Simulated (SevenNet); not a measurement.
**Antifluorite Na₂O**

The numbers are results of the machine-learned potential SevenNet-0 (trained on PBE and PBE+U data), not measurements.

Cell (relaxed at this level):

```cif
data_Na2O
_chemical_formula_sum 'Na2 O1'
_space_group_name_H-M_alt 'P 1'
_space_group_IT_number 1
_cell_length_a 3.95104
_cell_length_b 3.95104
_cell_length_c 3.95104
_cell_angle_alpha 60.000
_cell_angle_beta 60.000
_cell_angle_gamma 60.000
loop_
_space_group_symop_operation_xyz
  'x, y, z'
loop_
_atom_site_label
_atom_site_type_symbol
_atom_site_fract_x
_atom_site_fract_y
_atom_site_fract_z
_atom_site_occupancy
Na1 Na 0.25000 0.25000 0.25000 1
Na2 Na 0.75000 0.75000 0.75000 1
O1 O 0.00000 0.00000 0.00000 1
```

| Item | Value |
|---|---|
| lattice parameter a | 5.588 Å |
| equilibrium volume per atom | 14.54 Å³/atom |

Measured, for comparison: lattice constant a 5.55 Å, equilibrium volume per atom 14.25 Å³/atom (room temperature, not corrected to a static lattice; as tabulated in Shukla et al. (1998), arXiv:cond-mat/9803380). Computed (rounded) less measured: lattice constant a +0.7 %, equilibrium volume per atom +2.0 %.

A machine-learned potential is trained on density-functional data: it inherits that level's misses and adds fitting errors of its own.
